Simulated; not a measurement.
Run on PdPt (R-3m, 2 atoms in the cell): zone-centre phonon calculation.

Method of the run: LDA (PW92), default PAW files made with PBE (plane waves).

```
PdPt
1.0
    1.37648     0.79471     4.53756
   -1.37648     0.79471     4.53756
    0.00000    -1.58943     4.53756
Pd Pt
1 1
Direct
  0.00000   0.00000   0.00000
  0.50000   0.50000   0.50000
```

Reference input (self-consistent single point, DFT, LDA (PW92), plane waves, default PAW files made with PBE): basis.ecutwfc = 420 eV; kpoints.mp_grid.grid = 14 14 14; hamiltonian.xc = lda; hamiltonian.pseudopotentials = {kind: paw} (the program's default PAW files); scf.occupations.method = fermi_dirac; scf.occupations.width = 0.1 eV. This run's input differs from it in these lines:

```diff
@@ -20,7 +20,5 @@
     method: fermi_dirac
-    width: 0.1 eV
-output:
-  forces: true
-  eigenvalues: true
-  stress: true
+    width: 0.5 eV
+phonons:
+  method: dfpt
```

Output (repeated stretches shortened):

```
SCF iter   1: F=—  HF=-19090.616441 eV  |F-HF|=—  |Δ(HF+E_count)|=         —  Δρ=2.24e-2  dr2=2.16e-1  ethr=1.77e-3  ⟨swp⟩=4.7  Hψ=67444  notcnv=0
all-band conjugate gradients solve this SCF's bands
preconditioner: auto → Kerker (q_TF=auto, 2.816 Å⁻¹)
SCF iter   2: F=—  HF=-19090.597902 eV  |F-HF|=—  |Δ(HF+E_count)|=   1.85e-2  Δρ=9.80e-3  dr2=4.86e-2  ethr=5.99e-4  ⟨swp⟩=1.0  Hψ=23808  notcnv=0
   [... lines left out ...]
SCF iter   6: F=—  HF=-19090.592085 eV  |F-HF|=—  |Δ(HF+E_count)|=   6.54e-7  Δρ=1.58e-5  dr2=5.10e-8  ethr=9.82e-9  ⟨swp⟩=1.1  Hψ=18174  notcnv=0
SCF iter   7: F=—  HF=-19090.592085 eV  |F-HF|=—  |Δ(HF+E_count)|=   3.95e-9  Δρ=2.87e-6  dr2=1.88e-9  ethr=1.42e-10  ⟨swp⟩=2.3  Hψ=27416  notcnv=0
SCF iter   8: F=—  HF=-19090.592085 eV  |F-HF|=—  |Δ(HF+E_count)|=  1.20e-10  Δρ=4.80e-7  dr2=3.71e-11  ethr=5.22e-12  ⟨swp⟩=2.6  Hψ=28796  notcnv=0
SCF iter   9: F=-19090.592085 eV  HF=-19090.592085 eV  |F-HF|=0.00e0  |Δ(HF+E_count)|=  7.28e-12  Δρ=8.53e-8  dr2=1.49e-12  ethr=1.00e-12  ⟨swp⟩=5.0  Hψ=70324  notcnv=0
SCF 1 converged in 9 iterations: F = -19090.592085 eV  dr2 = 1.49e-12
DFPT response loops at Γ: preconditioner auto → Kerker (q_TF=auto, 2.816 Å⁻¹) (partly filled bands, converged f_vac=0.000) …
Free energy (F): -19090.592085 eV
Internal energy: -19089.021044 eV  (E = F + TS)
E sigma→0 (E₀):  -19089.806565 eV
Entropy (-TS):   -1.571041 eV (-785.520 meV/atom)
Fermi energy:    21.584150 eV
--- Phonons (Γ-DFPT): 4 representative perturbations + reference, on 744 of 2744 k-points (Σ response iterations 12) ---
  k mesh reduced under 2 symmetry operations, with k and −k counted as one. Each operation leaves every solved perturbation unchanged …
  ASR residual: 6.679e-4 → 0.000e0 eV/Å²; symmetrization residual: 2.334e-4 eV/Å²
  ASR residual per site (eV/Å²): 6.15e-4 6.68e-4
  Γ frequencies (cm⁻¹): 0.00 0.00 0.00 93.21 93.21 202.29
  non-analytic LO–TO correction: not included (Born effective charges unavailable; polar crystals: no LO–TO splitting at Γ)
```

The run converged in 9 iterations. 

Summary of the result:
* **Free energy E − TS (on the zero of these files)**: -19090.5921 eV
* **Fermi level (on the code's own zero)**: 21.58 eV
* **Zone-centre frequencies (cm⁻¹; negative means imaginary)**: 0, 0, 0, 93, 93, 202

The starting cell comes from a database of computed structures (which also holds hypothetical and non-ambient phases and stackings), without a prior relaxation at this level. Its lattice was rescaled by up to half a per cent. At this level the cell is stretched (about −7.6 GPa at the reference width of 0.1 eV), which affects the frequencies. The Fermi–Dirac width of 0.5 eV is also far wider than usual for a metal: the frequencies belong to very hot electrons and aren't converged towards zero width. Spin polarisation is off.

Cost on one core of a shared machine: roughly 6 min.

Keys are those of the program.
